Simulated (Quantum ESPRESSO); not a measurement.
**Input and output of a self-consistent single point for SrSi (Pm-3m, 2 atoms in the cell) (Quantum ESPRESSO)**

Computed with LDA (PZ), PSlibrary PAW (LDA) pseudopotentials (plane waves; Quantum ESPRESSO).

This input was run:

```fortran
&CONTROL
 calculation = 'scf'
 prefix = 'srsi'
 outdir = './tmp'
 pseudo_dir = './'
 tprnfor = .true.
 tstress = .true.
/
&SYSTEM
 ibrav = 0
 nat = 2
 ntyp = 2
 ecutwfc = 50
 ecutrho = 350
 occupations = 'smearing'
 smearing = 'marzari-vanderbilt'
 degauss = 0.0099958
/
&ELECTRONS
 conv_thr = 1.0d-9
 mixing_beta = 0.3
/
ATOMIC_SPECIES
Sr    87.6200  Sr.pz-spn-kjpaw_psl.1.0.0.UPF
Si    28.0850  Si.pz-n-kjpaw_psl.1.0.0.UPF
CELL_PARAMETERS {angstrom}
   3.8033900000     0.0000000000     0.0000000000
   0.0000000000     3.8033900000     0.0000000000
   0.0000000000     0.0000000000     3.8033900000
ATOMIC_POSITIONS {angstrom}
Sr    0.0000000000    0.0000000000    0.0000000000
Si    1.9016950000    1.9016950000    1.9016950000
K_POINTS {automatic}
6 6 6  1 1 1
```

Output, abridged:

```
     file Sr.pz-spn-kjpaw_psl.1.0.0.UPF: wavefunction(s)  4P renormalized
     file Si.pz-n-kjpaw_psl.1.0.0.UPF: wavefunction(s)  3S 3P renormalized
     Message from routine setup:
     using ibrav=0 with symmetry is DISCOURAGED, use correct ibrav instead
     G-vector sticks info
     --------------------
     sticks:   dense  smooth     PW     G-vecs:    dense   smooth      PW
     Sum        1441     829    241                40843    17773    2897

     bravais-lattice index     =            0
     lattice parameter (alat)  =       7.1874  a.u.
     unit-cell volume          =     371.2865 (a.u.)^3
     number of atoms/cell      =            2
     number of atomic types    =            2
     number of electrons       =        14.00
     number of Kohn-Sham states=           11
     kinetic-energy cutoff     =      50.0000  Ry
     charge density cutoff     =     350.0000  Ry
     scf convergence threshold =      1.0E-09
     mixing beta               =       0.3000
     number of iterations used =            8  plain     mixing
     Exchange-correlation= SLA  PZ   NOGX NOGC
                           (   1   1   0   0   0   0   0)

     crystal axes: (cart. coord. in units of alat)
               a(1) = (   1.000000   0.000000   0.000000 )
               a(2) = (   0.000000   1.000000   0.000000 )
               a(3) = (   0.000000   0.000000   1.000000 )

     reciprocal axes: (cart. coord. in units 2 pi/alat)
               b(1) = (  1.000000  0.000000  0.000000 )
               b(2) = (  0.000000  1.000000  0.000000 )
               b(3) = (  0.000000  0.000000  1.000000 )

     ./Sr.pz-spn-kjpaw_psl.1.0.0.UPF
     Pseudo is Projector augmented-wave + core cor, Zval = 10.0
     Shape of augmentation charge: PSQ
     Using radial grid of 1221 points,  6 beta functions with:
     Q(r) pseudized with 0 coefficients

     ./Si.pz-n-kjpaw_psl.1.0.0.UPF
     Pseudo is Projector augmented-wave + core cor, Zval =  4.0
     Shape of augmentation charge: PSQ
     Using radial grid of 1141 points,  6 beta functions with:
     Q(r) pseudized with 0 coefficients

     atomic species   valence    mass     pseudopotential
     Sr               10.00    87.62000     Sr( 1.00)
     Si                4.00    28.08500     Si( 1.00)

     48 Sym. Ops., with inversion, found

   Cartesian axes

     site n.     atom                  positions (alat units)
         1        Sr     tau(   1) = (   0.0000000   0.0000000   0.0000000  )
         2        Si     tau(   2) = (   0.5000000   0.5000000   0.5000000  )

     number of k points=    10  Marzari-Vanderbilt smearing, width (Ry)=  0.0100
                       cart. coord. in units 2pi/alat
        k(    1) = (   0.0833333   0.0833333   0.0833333), wk =   0.0740741
        k(    2) = (   0.0833333   0.0833333   0.2500000), wk =   0.2222222
        k(    3) = (   0.0833333   0.0833333   0.4166667), wk =   0.2222222
   [... 7 lines left out ...]

     Dense  grid:    40843 G-vectors     FFT dimensions: (  45,  45,  45)

     Smooth grid:    17773 G-vectors     FFT dimensions: (  36,  36,  36)

     Initial potential from superposition of free atoms

     starting charge      13.9931, renormalised to      14.0000

     Self-consistent Calculation

     iteration #  1     ecut=    50.00 Ry     beta= 0.30
     Davidson diagonalization with overlap
     ethr =  1.00E-02,  avg # of iterations =  5.9

     Threshold (ethr) on eigenvalues was too large:
     Diagonalizing with lowered threshold

     Davidson diagonalization with overlap
     ethr =  1.17E-04,  avg # of iterations =  5.4

     total energy              =    -297.45657231 Ry
     estimated scf accuracy    <       0.01174234 Ry

     iteration #  2     ecut=    50.00 Ry     beta= 0.30
     Davidson diagonalization with overlap
     ethr =  8.39E-05,  avg # of iterations =  1.6

     total energy              =    -297.45625649 Ry
     estimated scf accuracy    <       0.00384706 Ry

     iteration #  3     ecut=    50.00 Ry     beta= 0.30
     Davidson diagonalization with overlap
     ethr =  2.75E-05,  avg # of iterations =  3.1

     total energy              =    -297.45660205 Ry
     estimated scf accuracy    <       0.00045929 Ry

   [... 5 blocks of this kind left out ...]

     iteration #  9     ecut=    50.00 Ry     beta= 0.30
     Davidson diagonalization with overlap
     ethr =  7.90E-12,  avg # of iterations =  4.6

     total energy              =    -297.45665514 Ry
     estimated scf accuracy    <          2.9E-09 Ry

     iteration # 10     ecut=    50.00 Ry     beta= 0.30
     Davidson diagonalization with overlap
     ethr =  7.90E-12,  avg # of iterations =  2.7

     End of self-consistent calculation

          k = 0.0833 0.0833 0.0833 (  2208 PWs)   bands (ev):

   -27.8321  -9.8052  -9.7943  -9.7943  -0.7048   7.5834   7.5834   7.9057
     9.4548   9.4548  12.4095

          k = 0.0833 0.0833 0.2500 (  2218 PWs)   bands (ev):

   -27.8217  -9.9759  -9.7821  -9.7768  -0.1946   5.7323   7.6610   7.9968
     9.2821  10.8546  12.0799

   [... 8 blocks of this kind left out ...]

     the Fermi energy is     7.4572 ev

!    total energy              =    -297.45665514 Ry
     estimated scf accuracy    <          4.4E-11 Ry
     smearing contrib. (-TS)   =      -0.00002135 Ry
     internal energy E=F+TS    =    -297.45663380 Ry

     The total energy is F=E-TS. E is the sum of the following terms:
     one-electron contribution =     -12.12967582 Ry
     hartree contribution      =      11.53018912 Ry
     xc contribution           =     -24.30661356 Ry
     ewald contribution        =     -54.71843448 Ry
     one-center paw contrib.   =    -217.83209906 Ry

     convergence has been achieved in  10 iterations

     Forces acting on atoms (cartesian axes, Ry/au):

     atom    1 type  1   force =     0.00000000    0.00000000    0.00000000
     atom    2 type  2   force =     0.00000000    0.00000000    0.00000000

     Total force =     0.000000     Total SCF correction =     0.000000

          total   stress  (Ry/bohr**3)                   (kbar)     P=      -24.86
  -0.00016899   0.00000000   0.00000000          -24.86        0.00        0.00
   0.00000000  -0.00016899   0.00000000            0.00      -24.86        0.00
   0.00000000   0.00000000  -0.00016899            0.00        0.00      -24.86

   JOB DONE.
```

The run converged in 10 iterations.

The starting cell comes from a database of computed structures (which also holds hypothetical and non-ambient phases and stackings), without a prior relaxation at this level.
